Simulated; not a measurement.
Reference: MgB$_{2}$ (P6/mmm), PBEsol, DFPT electron-phonon coupling, linearised Boltzmann equation (plane waves, PAW, scalar-relativistic); axes and stresses refer to this cell.

```
CELL_PARAMETERS angstrom
      3.06608     0.00000     0.00000
     -1.53304     2.65530     0.00000
      0.00000     0.00000     3.48922
ATOMIC_POSITIONS crystal
  Mg 0.00000 0.00000 0.00000
  B  0.66667 0.33333 0.50000
  B  0.33333 0.66667 0.50000
```

The electron-phonon coupling λ is 0.58, the mean free path at 300 K is 19.6 nm and the resistivity at 300 K is 5.8 μΩ·cm.

**Question.** Change: functional PBE, cell relaxed with it. What happens to electron-phonon coupling λ, mean free path at 300 K, resistivity at 300 K?

**Answer.** electron-phonon coupling λ goes up to 0.62; mean free path at 300 K decreases to 18.3 nm; resistivity at 300 K goes up to 6.3 μΩ·cm.

Metals; harmonic phonons alone scatter; means over directions. The mean free path is weighted by the current that each state carries. Halving the electron mesh moves these values by up to 3 %; q meshes are mostly untested. Spin-orbit coupling is left out unless a row names it.
